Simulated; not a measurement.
## What biaxial strain +0.61 %, plane normal [001], relaxed out of plane does to K2S

The reference is K₂S in the anti-fluorite structure (space group Fm-3m, No. 225; a = 7.462 Å). Axes: x, y, z lie along the cube axes.

It is then changed as follows: tensile biaxial strain of 0.61 % in the plane normal to [001], as in epitaxy on a mismatched substrate; the out-of-plane cell vector and the atoms relax.

The values are results of PBE, no spin-orbit coupling, not measurements. Settings: 8×8×8 k-points, 0.05 eV Fermi–Dirac smearing.

* **Volume per atom**: 34.94 Å³ (base 34.63 Å³)
* **Space group**: I4/mmm (No. 139) (base Fm-3m (No. 225))
* **Shortest interatomic distance**: 6.124 bohr (base 6.106 bohr)
* **Energy relative to the base (free energy F)**: +0.3 meV/atom
* **Pressure (mean of the normal stresses, compression positive)**: -0.16 GPa (base 0.01 GPa)
* **Band gap**: 2.29 eV (base 2.32 eV)
* **Gap character**: indirect, X → Γ
* **Smallest direct gap**: 2.46 eV (base 2.50 eV)
* **Electron mass**: 0.36 mₑ (at Γ) (base 0.36 mₑ (at Γ))
* **Out-of-plane strain**: -0.32 %
* **Mean in-plane stress (compression positive)**: -0.2 GPa

Final structure (turned so that z lies along the plane normal):

```
CELL_PARAMETERS angstrom
      5.30869     0.00000     0.00000
      0.00000     5.30869     0.00000
      2.65435    -2.65435     3.71896
ATOMIC_POSITIONS crystal
  S  0.00000 0.00000 0.00000
  K  0.75000 0.75000 0.50000
  K  0.25000 0.25000 0.50000
```

Masses are band curvatures over ±0.01 Å⁻¹ around the edge. Whether these cells are dynamically stable was not tested. Labels are those of the standard path for the cell's own space group.
